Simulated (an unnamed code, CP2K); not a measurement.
A CP2K input for a self-consistent single point of GaNi (Pm-3m, 2 atoms in the cell) (DFT PBEsol, GPW, DZVP-MOLOPT-PBE-GTH basis, GTH-PBE potentials (POTENTIAL_UZH)):

```
&GLOBAL
  PROJECT bulk
  RUN_TYPE ENERGY_FORCE
  PRINT_LEVEL MEDIUM
&END GLOBAL
&FORCE_EVAL
  METHOD Quickstep
  STRESS_TENSOR ANALYTICAL
  &DFT
    BASIS_SET_FILE_NAME BASIS_MOLOPT_UZH
    POTENTIAL_FILE_NAME POTENTIAL_UZH
    &QS
      METHOD GPW
      EPS_DEFAULT 1E-10
    &END QS
    &MGRID
      CUTOFF 600
      REL_CUTOFF 40
      NGRIDS 5
    &END MGRID
    &SCF
      SCF_GUESS ATOMIC
      EPS_SCF 1E-7
      MAX_SCF 100
      ADDED_MOS 6
      &DIAGONALIZATION
        ALGORITHM STANDARD
      &END DIAGONALIZATION
      &MIXING
        METHOD BROYDEN_MIXING
        ALPHA 0.2
        NBUFFER 12
        BETA 1
      &END MIXING
      &SMEAR ON
        METHOD GAUSSIAN
        SIGMA [eV] 0.136
      &END SMEAR
    &END SCF
    &KPOINTS
      SCHEME MONKHORST-PACK 9 9 9
    &END KPOINTS
    &XC
      &XC_FUNCTIONAL
        &PBE
          PARAMETRIZATION PBESOL
        &END PBE
      &END XC_FUNCTIONAL
    &END XC
    &PRINT
      &MO
        EIGENVALUES T
        OCCUPATION_NUMBERS T
        NDIGITS 8
        FILENAME mo
        &EACH
          QS_SCF 0
        &END EACH
        ADD_LAST NUMERIC
      &END MO
      &MULLIKEN ON
      &END MULLIKEN
    &END PRINT
  &END DFT
  &SUBSYS
    &CELL
      A 2.88304700 0.00000000 0.00000000
      B 0.00000000 2.88304700 0.00000000
      C 0.00000000 0.00000000 2.88304700
      PERIODIC XYZ
    &END CELL
    &COORD
      Ga       0.00000000     0.00000000     0.00000000
      Ni       1.44152350     1.44152350     1.44152350
    &END COORD
    &KIND Ga
      BASIS_SET DZVP-MOLOPT-PBE-GTH-q13
      POTENTIAL GTH-PBE-q13
    &END KIND
    &KIND Ni
      BASIS_SET DZVP-MOLOPT-PBE-GTH-q18
      POTENTIAL GTH-PBE-q18
    &END KIND
  &END SUBSYS
  &PRINT
    &FORCES ON
    &END FORCES
    &STRESS_TENSOR ON
    &END STRESS_TENSOR
  &END PRINT
&END FORCE_EVAL
```

Problem. Translate this input to the unnamed code.

Solution. One input that does it (others would too):

Unnamed-code input:
```yaml
crystal:
  lattice:
    - [2.88304700, 0.00000000, 0.00000000]
    - [0.00000000, 2.88304700, 0.00000000]
    - [0.00000000, 0.00000000, 2.88304700]
  atoms:
    - { symbol: Ga, position: [0.00000000, 0.00000000, 0.00000000] }
    - { symbol: Ni, position: [0.50000000, 0.50000000, 0.50000000] }
kpoints:
  mp_grid: { grid: [9, 9, 9] }
hamiltonian:
  xc: pbesol
  pseudopotentials: { paw: { folder: ./paw }, kind: paw }
scf:
  occupations: { method: gaussian, width: 0.136 }
output:
  forces: true
  eigenvalues: true
  stress: true
```

Basis, cutoffs, solver keys and any potentials are the target program's own. This input uses DFT, PBEsol, plane waves, PAW files made with PBE. Both were run: pressure -0.80 GPa in CP2K and -1.77 in the unnamed code. The unnamed code's pressure is the one without its finite-basis correction.

On the unnamed code: the starting cell comes from a database of computed structures (which also holds hypothetical and non-ambient phases and stackings), without a prior relaxation at this level. Its lattice was rescaled by a random factor within 2.5 % of one. Spin polarisation is off.

On CP2K: the starting cell comes from a database of computed structures (which also holds hypothetical and non-ambient phases and stackings), without a prior relaxation at this level. Its lattice was rescaled by a random factor within 2.5 % of one. Spin polarisation is off. Values carry the incompleteness of an atom-centred basis. The potentials were made for another functional than the one used.
